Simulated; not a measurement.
```
CELL_PARAMETERS angstrom
      0.04874     6.06074     6.06226
      6.06358     0.02151     6.08952
      6.07826     6.10267     0.00682
ATOMIC_POSITIONS crystal
  Sn 0.01212 0.99036 0.00902
  Ge 0.01037 0.99003 0.49039
  Ge 0.99905 0.50140 0.99958
  Ge 0.99671 0.51406 0.49407
  Ge 0.49209 0.98989 0.00849
  Ge 0.50599 0.98448 0.50669
  Sn 0.49626 0.51473 0.99507
  Ge 0.49627 0.51379 0.49376
  Ge 0.12829 0.12937 0.13084
  Sn 0.12591 0.12992 0.61218
  Ge 0.11386 0.61455 0.13468
  Ge 0.12547 0.62633 0.62308
  Sn 0.61308 0.11667 0.13425
  Sn 0.62475 0.12563 0.62516
  Ge 0.62700 0.62928 0.13096
  Ge 0.62811 0.62777 0.61218
```

The mixing enthalpy is taken against the end members in the diamond type, relaxed in the same cell and mesh.

Methods: PBE (plane waves to 420 eV, PAW); PBE with spin-orbit coupling (plane waves to 420 eV, PAW). Geometries and values that name no level are of the first. Values not marked SOC have no spin–orbit coupling. Its k-point mesh 4×4×4, Fermi–Dirac width 0.01 eV.

**Question.** Give the composition and order of this alloy cell, and its volume, bond lengths, mixing enthalpy and gap.

**Answer.** A 16-atom cell of (Ge,Sn) started in the diamond structure, site fractions Ge 0.688, Sn 0.312, short-range order -0.02 among the nearest mixed sites of the first mixed sublattice (0 is random, a negative value favours unlike neighbours), space group P1 at the end.
```
Quantity                                                                                           Value
----------------------------------------------------------  --------------------------------------------
volume per atom                                                                                 27.86 Å³
Ge–Ge bonds (within 1.22 times the sum of covalent radii)   2.561 Å on average, from 2.498 to 2.643 (15)
Ge–Sn bonds (within 1.22 times the sum of covalent radii)   2.666 Å on average, from 2.619 to 2.717 (14)
Sn–Sn bonds (within 1.22 times the sum of covalent radii)    2.786 Å on average, from 2.778 to 2.790 (3)
mixing enthalpy per site of the mixed sublattice                                                  60 meV
departure of the mean lattice parameter from Vegard's line                                        +0.4 %
PBE gap over the mesh and listed points off it                                       closed or nearly so
PBE+SOC gap over the mesh and listed points off it                                   closed or nearly so
```
